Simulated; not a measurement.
Al (fcc), Σ9 (114) [1-10] symmetric tilt. One Zn atom replaces one Al atom in a bicrystal of 34 atoms (one solute to 35 Å² of one boundary, a high coverage); atoms relaxed, cell held. Energies count from the site farthest from both boundaries, which lies only 3.9 Å away; negative means that the solute is drawn to the site. The cell is neutral. k-points: Γ-centred 3×11×2 mesh; occupations: Fermi-Dirac, 0.10 eV; spin polarisation not allowed. Scalar-relativistic, no spin-orbit coupling.

Sites tried, by distance from the nearest boundary plane (Å): 0.00, 0.00, 1.35, 1.38.

Question: Does Zn segregate by PBE, and with what energy at each site?

Answer: 0.00 Å: -0.11 eV; 0.00 Å: -0.01 eV; 1.35 Å: -0.10 eV; 1.38 Å: -0.04 eV. The most favoured site tried binds it by 0.11 eV.
